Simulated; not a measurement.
The reference is SnTe in the rock salt structure (space group Fm-3m, No. 225; a = 6.409 Å). Axes: x, y, z lie along the cube axes.

Computed with DFT with PBE, PAW potentials and a 420 eV plane-wave cutoff, no spin-orbit coupling.

For the base:

```
Item                            Result
-----------------------------  -------
Band gap                       0.05 eV
Shortest interatomic distance  3.205 Å
Pressure                       0.0 GPa
```

Now apply this change: tensor shear ε_xz = +0.39 % (engineering shear γ = 0.0078), atoms relaxed at fixed cell.

Question: Estimate the effect on the energy relative to the base.

Answer: The energy hardly moves.

Question: Estimate the effect on the band gap.

Answer: The band gap changes from 0.05 eV to zero.

Question: How does this affect the shortest interatomic distance?

Answer: The shortest interatomic distance stays 3.205 Å.

Question: Predict the new pressure.

Answer: The pressure (mean of the normal stresses, compression positive) stays 0.0 GPa.

Spin-orbit coupling, missing from the scalar runs, can matter with Te. The cells carry an imposed strain or load. No phonon test of stability was made. The final runs are not spin-polarised. Gaps under 0.05 eV, about the width of the smearing, are given as zero. A zero or small gap of SnTe can be the functional's error rather than a property of the material.
